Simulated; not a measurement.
Point defect Ir vacancy in IrAl (Pm-3m)

Level of theory: PBE, PAW (plane waves to 420 eV). Set-up: 54-site cell; 4×4×4 shifted k-points; start: the Ir site; no spin–orbit coupling; energies good to tenths of an eV; the relaxation kept the symmetry of the starting site.

Neighbours after relaxation, in Å: of the emptied site: Al 2.46, Al 2.46, Al 2.46, Al 2.46, Al 2.46, Al 2.46, Al 2.46, Al 2.46 (the full shell of eight).

| charge | moment (μB) | point group | largest move off a lattice site (Å) |
|---|---|---|---|
| 0 | not spin-polarised | Oh | 0.15 |

Point groups are those of the whole cell at tolerances of 0.03 and 0.1 Å ("near" where only the looser one holds); none is given for unsettled states.

All states together cost very roughly 6 core-minutes.
